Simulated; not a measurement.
**C, response to strain**

Take C in the diamond structure (space group Fd-3m, No. 227; a = 3.5538 Å) as the base. Axes: x, y, z lie along the cube axes.

Strains are applied to the cell and any free atomic positions relax; under biaxial strain the out-of-plane vector relaxes too.

Calculations: PBEsol (PAW, no SOC).

```tsv
biaxial strain, plane normal [111], relaxed out of plane (%)	out-of-plane strain (%)
-2.08	0.24
-1.67	0.19
-1.25	0.14
-0.83	0.10
-0.42	?
0	0.00
```

Question: Fit ε⊥ = −νε + γε² (strains in %) to the rows shown and predict the withheld row.

Answer: Least squares on the printed values gives ν = 0.12 (the biaxial Poisson response) and γ = 0.000 (largest residual 0.00 %); this predicts 0.05 %, and the run gives 0.05 %, in agreement.

No phonon test of stability was made.
